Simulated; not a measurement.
Start of a relaxation of MoTe2 on SnS2 (SnS2 octahedral (1T); MoTe2 trigonal-prismatic (1H); layers strained to one cell):

```
CELL_PARAMETERS angstrom
     12.69346     0.00000     0.00000
     -6.34673    10.99286     0.00000
      0.00000     0.00000    27.78000
ATOMIC_POSITIONS crystal
  S  0.16667 0.50000 0.32397
  S  0.33333 0.83333 0.32397
  S  0.16667 0.00000 0.32397
  S  0.33333 0.33333 0.32397
  S  0.50000 0.66667 0.32397
  S  0.50000 0.16667 0.32397
  S  0.66667 0.50000 0.32397
  S  0.83333 0.83333 0.32397
  S  0.66667 0.00000 0.32397
  S  0.83333 0.33333 0.32397
  S  0.00000 0.66667 0.32397
  S  0.00000 0.16667 0.32397
  Sn 0.00000 0.50000 0.37725
  Sn 0.16667 0.83333 0.37725
  Sn 0.00000 0.00000 0.37725
  Sn 0.16667 0.33333 0.37725
  Sn 0.33333 0.66667 0.37725
  Sn 0.33333 0.16667 0.37725
  Sn 0.50000 0.50000 0.37725
  Sn 0.66667 0.83333 0.37725
  Sn 0.50000 0.00000 0.37725
  Sn 0.66667 0.33333 0.37725
  Sn 0.83333 0.66667 0.37725
  Sn 0.83333 0.16667 0.37725
  S  0.16667 0.66667 0.43053
  S  0.33333 0.00000 0.43053
  S  0.16667 0.16667 0.43053
  S  0.33333 0.50000 0.43053
  S  0.50000 0.83333 0.43053
  S  0.50000 0.33333 0.43053
  S  0.66667 0.66667 0.43053
  S  0.83333 0.00000 0.43053
  S  0.66667 0.16667 0.43053
  S  0.83333 0.50000 0.43053
  S  0.00000 0.83333 0.43053
  S  0.00000 0.33333 0.43053
  Te 0.33333 0.66667 0.54572
  Te 0.41026 0.43590 0.54572
  Te 0.64103 0.74359 0.54572
  Te 0.25641 0.89744 0.54572
  Te 0.48718 0.20513 0.54572
  Te 0.71795 0.51282 0.54572
  Te 0.94872 0.82051 0.54572
  Te 0.56410 0.97436 0.54572
  Te 0.79487 0.28205 0.54572
  Te 0.02564 0.58974 0.54572
  Te 0.87179 0.05128 0.54572
  Te 0.10256 0.35897 0.54572
  Te 0.17949 0.12821 0.54572
  Mo 0.38462 0.84615 0.61087
  Mo 0.46154 0.61538 0.61087
  Mo 0.69231 0.92308 0.61087
  Mo 0.30769 0.07692 0.61087
  Mo 0.53846 0.38462 0.61087
  Mo 0.76923 0.69231 0.61087
  Mo 0.00000 0.00000 0.61087
  Mo 0.61538 0.15385 0.61087
  Mo 0.84615 0.46154 0.61087
  Mo 0.07692 0.76923 0.61087
  Mo 0.92308 0.23077 0.61087
  Mo 0.15385 0.53846 0.61087
  Mo 0.23077 0.30769 0.61087
  Te 0.33333 0.66667 0.67603
  Te 0.41026 0.43590 0.67603
  Te 0.64103 0.74359 0.67603
  Te 0.25641 0.89744 0.67603
  Te 0.48718 0.20513 0.67603
  Te 0.71795 0.51282 0.67603
  Te 0.94872 0.82051 0.67603
  Te 0.56410 0.97436 0.67603
  Te 0.79487 0.28205 0.67603
  Te 0.02564 0.58974 0.67603
  Te 0.87179 0.05128 0.67603
  Te 0.10256 0.35897 0.67603
  Te 0.17949 0.12821 0.67603
```

Computed with PBE+D3(BJ) (plane waves to 420 eV, PAW). No spin–orbit coupling; the runs are not spin-polarised. Its k-point mesh 3×3×1, Fermi–Dirac width 0.01 eV. A dipole correction is on.

Held fixed: the whole cell; free forces relaxed under 0.02 eV/Å.

Q: What does it relax into, and how much energy is released?

A: The energy falls by 0.180 eV, and the end has space group P3, which the start had and the run cannot lower; the largest move of an atom within the cell is 0.168 Å (Sn15).

```
CELL_PARAMETERS angstrom
     12.69346     0.00000     0.00000
     -6.34673    10.99286     0.00000
      0.00000     0.00000    27.78000
ATOMIC_POSITIONS crystal
  S  0.16616 0.50072 0.32116
  S  0.33456 0.83384 0.32116
  S  0.16887 0.00114 0.31938
  S  0.33444 0.33461 0.32064
  S  0.49928 0.66544 0.32116
  S  0.50146 0.16787 0.32136
  S  0.66641 0.49854 0.32136
  S  0.83227 0.83113 0.31938
  S  0.66539 0.99983 0.32064
  S  0.83213 0.33359 0.32136
  S  0.00017 0.66556 0.32064
  S  0.99886 0.16773 0.31938
  Sn 0.99964 0.49974 0.37494
  Sn 0.16728 0.83393 0.37347
  Sn 0.00000 0.00000 0.37122
  Sn 0.16607 0.33335 0.37347
  Sn 0.33333 0.66667 0.37505
  Sn 0.33391 0.16762 0.37367
  Sn 0.50026 0.49990 0.37494
  Sn 0.66665 0.83272 0.37347
  Sn 0.50010 0.00036 0.37494
  Sn 0.66667 0.33333 0.37569
  Sn 0.83371 0.66609 0.37367
  Sn 0.83238 0.16629 0.37367
  S  0.16743 0.66803 0.42810
  S  0.33291 0.00187 0.42763
  S  0.16455 0.16655 0.42600
  S  0.33197 0.49940 0.42810
  S  0.50060 0.83257 0.42810
  S  0.49919 0.33414 0.42871
  S  0.66896 0.66709 0.42763
  S  0.83345 0.99800 0.42600
  S  0.66586 0.16505 0.42871
  S  0.83495 0.50081 0.42871
  S  0.00200 0.83545 0.42600
  S  0.99813 0.33104 0.42763
  Te 0.33333 0.66667 0.54789
  Te 0.41043 0.43504 0.54829
  Te 0.64065 0.74497 0.54868
  Te 0.25503 0.89567 0.54868
  Te 0.48709 0.20375 0.54821
  Te 0.71667 0.51291 0.54821
  Te 0.94702 0.82036 0.54950
  Te 0.56496 0.97539 0.54829
  Te 0.79625 0.28333 0.54821
  Te 0.02461 0.58957 0.54829
  Te 0.87334 0.05298 0.54950
  Te 0.10433 0.35935 0.54868
  Te 0.17964 0.12666 0.54950
  Mo 0.38482 0.84573 0.61345
  Mo 0.46091 0.61518 0.61345
  Mo 0.69241 0.92413 0.61397
  Mo 0.30820 0.07556 0.61396
  Mo 0.53808 0.38367 0.61350
  Mo 0.76735 0.69180 0.61396
  Mo 0.00000 0.00000 0.61463
  Mo 0.61633 0.15441 0.61350
  Mo 0.84559 0.46192 0.61350
  Mo 0.07587 0.76828 0.61397
  Mo 0.92444 0.23265 0.61396
  Mo 0.15427 0.53909 0.61345
  Mo 0.23172 0.30759 0.61397
  Te 0.33333 0.66667 0.67873
  Te 0.41101 0.43612 0.67884
  Te 0.63985 0.74381 0.67896
  Te 0.25619 0.89604 0.67896
  Te 0.48777 0.20478 0.67885
  Te 0.71701 0.51223 0.67885
  Te 0.94743 0.81940 0.67928
  Te 0.56388 0.97489 0.67884
  Te 0.79522 0.28299 0.67885
  Te 0.02511 0.58899 0.67884
  Te 0.87197 0.05257 0.67928
  Te 0.10396 0.36015 0.67896
  Te 0.18060 0.12803 0.67928
```
